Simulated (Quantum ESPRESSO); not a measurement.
Worked example: self-consistent single point of Li2O (Fm-3m, 3 atoms in the cell) in Quantum ESPRESSO.

Method: PBE, PseudoDojo standard norm-conserving (PBE) pseudopotentials (plane waves; Quantum ESPRESSO).

The change in words: lattice scaled by 0.98. Reference geometry:
```
CELL_PARAMETERS angstrom
      0.00000     2.28078     2.28078
      2.28078     0.00000     2.28078
      2.28078     2.28078     0.00000
ATOMIC_POSITIONS crystal
  Li 0.75000 0.75000 0.75000
  Li 0.25000 0.25000 0.25000
  O  0.00000 0.00000 0.00000
```

Reference input (self-consistent single point, DFT, PBE, plane waves, PseudoDojo standard norm-conserving (PBE) pseudopotentials): ecutwfc = 85 Ry; occupations = smearing; smearing = fermi-dirac; degauss = 0.00147 Ry; potentials = {Li: Li.upf, O: O.upf}; K_POINTS = automatic 6 6 6 0 0 0; conv_thr = 1e-10 Ry. This run's input differs from it in these lines:

```diff
@@ -30,5 +30,5 @@
 CELL_PARAMETERS bohr
-   0.0000000000     4.3100552197     4.3100552197
-   4.3100552197     0.0000000000     4.3100552197
-   4.3100552197     4.3100552197     0.0000000000
+   0.0000000000     4.2238534728     4.2238534728
+   4.2238534728     0.0000000000     4.2238534728
+   4.2238534728     4.2238534728     0.0000000000
```

Output (repeated stretches shortened):

```
     Self-consistent Calculation

     iteration #  1     ecut=    85.00 Ry     beta= 0.70

---- Real-time Memory Report at c_bands before calling an iterative solver
            53 MiB given to the printing process from OS
            19 MiB allocation reported by mallinfo(arena+hblkhd)
------------------

     total energy              =     -61.93969867 Ry
     estimated scf accuracy    <       0.44389768 Ry

     iteration #  2     ecut=    85.00 Ry     beta= 0.70

---- Real-time Memory Report at c_bands before calling an iterative solver
            59 MiB given to the printing process from OS
   [... lines left out ...]

---- Real-time Memory Report at c_bands before calling an iterative solver
            62 MiB given to the printing process from OS
            27 MiB allocation reported by mallinfo(arena+hblkhd)
------------------

     total energy              =     -62.13415439 Ry
     estimated scf accuracy    <          8.2E-10 Ry

     iteration # 10     ecut=    85.00 Ry     beta= 0.70

---- Real-time Memory Report at c_bands before calling an iterative solver
            63 MiB given to the printing process from OS
            27 MiB allocation reported by mallinfo(arena+hblkhd)
------------------
     End of self-consistent calculation

     the Fermi energy is     4.9494 ev

!    total energy              =     -62.13415439 Ry
     estimated scf accuracy    <          3.0E-11 Ry
     smearing contrib. (-TS)   =       0.00000000 Ry
     internal energy E=F+TS    =     -62.13415439 Ry

     convergence has been achieved in  10 iterations

     Forces acting on atoms (cartesian axes, Ry/au):

     atom    1 type  1   force =     0.00000000   -0.00000000   -0.00000000
   [... zero for the other atoms too ...]

     Total force =     0.000000     Total SCF correction =     0.000000

          total   stress  (Ry/bohr**3)                   (kbar)     P=       97.19
   0.00066071   0.00000000   0.00000000           97.19        0.00        0.00
   0.00000000   0.00066071   0.00000000            0.00       97.19        0.00
   0.00000000   0.00000000   0.00066071            0.00        0.00       97.19

   JOB DONE.
```

The run converged in 10 iterations. Against the reference run the free energy goes up by 18.7 meV/atom, the pressure goes from 3.40 to 9.72 GPa and the gap on the mesh goes from 5.082 to 5.201 eV.

The starting cell comes from a database of computed structures (which also holds hypothetical and non-ambient phases and stackings), without a prior relaxation at this level. Its lattice was rescaled by a random factor within 2.5 % of one. For this run, on top of that: lattice scaled by 0.98. With a pressure of about 10 GPa the cell is away from its equilibrium volume at this level.
